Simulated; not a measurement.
Results of r²SCAN0 (PAW) for antifluorite Rb2S.

Numerical settings: plane-wave cutoff 520 eV, 6×6×6 k mesh, Fermi–Dirac smearing 0.01 eV, scalar-relativistic PAW data made under PBE.

The cell is scaled about its equilibrium volume:

```tsv
V (Å³/atom)	P (GPa)	direct gap at Γ (eV)	smallest gap on the k mesh (eV)
36.822	1.03	4.359	3.890
37.840	0.45	4.254	3.826
38.760	-0.01	4.163	3.770
39.729	-0.44	4.072	3.712
40.698	-0.80	3.986	3.655
```

The fundamental gap (3.77 eV at the equilibrium volume, on the SCF mesh) lies elsewhere than Γ–Γ.

Spin–orbit coupling is not included.
